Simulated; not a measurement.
zinc blende CdSe, (001) cell, strained to MgTe (CdSe held in this type, which need not be the stable form; held in plane at the lattice of MgTe): strain +5.07 and +5.07 % in plane, -7.38 % along the normal after relaxing.

```yaml
crystal:
  lattice:
    - [4.60327, 0.00000, 0.00000]
    - [0.00000, 4.60327, 0.00000]
    - [0.00000, 0.00000, 5.73867]
  atoms:
    - { symbol: Cd, position: [0.00000, 0.00000, 0.00000] }
    - { symbol: Se, position: [0.50000, 0.00000, 0.25000] }
    - { symbol: Cd, position: [0.50000, 0.50000, 0.50000] }
    - { symbol: Se, position: [0.00000, 0.50000, 0.75000] }
```

Levels used, each named beside its values: PBE (plane waves to 420 eV, PAW); r2SCAN (plane waves to 500 eV, PAW); PBE with spin-orbit coupling (plane waves to 420 eV, PAW); HSE06 (plane waves to 420 eV, PAW). Geometries and values that name no level are of the first. Values not marked SOC have no spin–orbit coupling; PBE gaps are too small against experiment. Its k-point mesh 7×7×5, Fermi–Dirac width 0.01 eV. HSE06 ran on meshes of its own (4×4×4); its edges and gaps are taken over the mesh and over extra points off it, mostly where PBE has its edges.

All levels ran on one geometry.

```tsv
level	mesh	gap (eV)	valence edge over the mean potential (eV)	conduction edge (eV)
PBE	7×7×5	0.22	0.36	0.58
r2SCAN	7×7×5	0.69	0.07	0.76
HSE06	4×4×4	1.11	-0.19	0.92
PBE+SOC	7×7×5	0.16	0.42	0.59
```
